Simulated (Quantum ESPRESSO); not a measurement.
Checking a run of Quantum ESPRESSO on a sheet of ZrSe₂ (3 atoms in the cell). The aim is a self-consistent single point with DFT, PBE, plane waves, GBRV 1.5 ultrasoft (PBE) pseudopotentials.

Cell that was meant: a = 3.8965 Å, b = 3.8965 Å, c = 17.0999 Å, α = 90.00°, β = 90.00°, γ = 120.00°.

Part of the input:

```fortran
/
&system
  ibrav = 0
  celldm(1) = 3.896481213
  nat = 3
  ntyp = 2
  ecutwfc = 40
[...]
CELL_PARAMETERS alat
   1.000000000     0.000000000     0.000000000
  -0.500000000     0.866025404     0.000000000
   0.000000000     0.000000000     4.388541863
```

Output, abridged:

```
     Message from routine setup:
     using ibrav=0 with symmetry is DISCOURAGED, use correct ibrav instead
     G-vector sticks info
   [... lines left out ...]
        k(    2) = (   0.0000000   0.1649572   0.0000000), wk =   0.2448980
        k(    3) = (   0.0000000   0.3299144   0.0000000), wk =   0.2448980
   [... 5 lines left out ...]

     Dense  grid:    21673 G-vectors     FFT dimensions: (  24,  24, 100)

     Smooth grid:     7671 G-vectors     FFT dimensions: (  15,  15,  72)

     Initial potential from superposition of free atoms

     starting charge      23.9977, renormalised to      24.0000

     negative rho (up, down):  3.161E-02 0.000E+00
     Self-consistent Calculation

     iteration #  1     ecut=    40.00 Ry     beta= 0.40

---- Real-time Memory Report at c_bands before calling an iterative solver
           113 MiB given to the printing process from OS
            24 MiB allocation reported by mallinfo(arena+hblkhd)
------------------

     negative rho (up, down):  3.791E-02 0.000E+00

     total energy              =    -167.80355120 Ry
     estimated scf accuracy    <       8.84152170 Ry

     iteration #  2     ecut=    40.00 Ry     beta= 0.40

   [... lines left out ...]
            34 MiB allocation reported by mallinfo(arena+hblkhd)
------------------

     negative rho (up, down):  4.261E-02 0.000E+00

     total energy              =    -170.91544535 Ry
     estimated scf accuracy    <          2.1E-10 Ry

     iteration # 18     ecut=    40.00 Ry     beta= 0.40

---- Real-time Memory Report at c_bands before calling an iterative solver
           124 MiB given to the printing process from OS
            34 MiB allocation reported by mallinfo(arena+hblkhd)
------------------

     negative rho (up, down):  4.261E-02 0.000E+00
     End of self-consistent calculation

     the Fermi energy is    21.8859 ev

!    total energy              =    -170.91544535 Ry
     estimated scf accuracy    <          3.1E-12 Ry
     smearing contrib. (-TS)   =      -0.00062857 Ry
     internal energy E=F+TS    =    -170.91481678 Ry

     convergence has been achieved in  18 iterations

     negative rho (up, down):  4.261E-02 0.000E+00

     Forces acting on atoms (cartesian axes, Ry/au):

     atom    1 type  1   force =     0.00000000   -0.00000000    0.00000000
     atom    2 type  2   force =    -0.00000000   -0.00000000    7.41501789
     atom    3 type  2   force =     0.00000000   -0.00000000   -7.41501789

     Total force =    10.486419     Total SCF correction =     0.000006

     negative rho (up, down):  4.261E-02 0.000E+00
          total   stress  (Ry/bohr**3)                   (kbar)     P=    17842.29
   0.13110662   0.00000000   0.00000000        19286.45        0.00        0.00
   0.00000000   0.13110662   0.00000000            0.00    19286.45        0.00
   0.00000000   0.00000000   0.10165504            0.00        0.00    14953.97

   JOB DONE.
```

Q: Is anything amiss in this input, and did it matter?

A: The run is not sound. The fault is this: cell lengths typed in angstrom where bohr is read. Bohr and ångström differ by a factor of 1.89; the cell that the program reads is then far too large or far too small. To fix it, give the lengths in the unit that the key or card expects. The run converged in 18 iterations without an error; against the sound input the free energy goes up by 71.4 eV/atom, the largest force goes from 0.117 to 190.6 eV/Å and no clean gap remains on the mesh (levels overlap or are partly filled), against 0.78 eV before.

An input that runs soundly differs in these lines (not the only fix; some lines may just follow from the change or write a value another way):
```diff
-  celldm(1) = 3.896481213
+  celldm(1) = 7.363282451
-   0.000000000     0.000000000     4.388541863
+   0.000000000     0.000000000     4.388541562
```

With that input, the run converged in 11 iterations: free energy E − TS -2539.5483 eV; top of the valence band (on the code's own zero) -1.37 eV; gap on the k-point mesh 0.78 eV; pressure averaged over the cell with its vacuum -0.87 GPa; largest force (vector length) 0.117 eV/Å (DFT, PBE, plane waves, GBRV 1.5 ultrasoft (PBE) pseudopotentials).

On the sound input: the starting cell was generated: these elements placed on a structure prototype, without a prior relaxation; it need not be a known phase or ordering of this composition. Its lattice was rescaled in the plane by a random factor within 2.5 % of one.
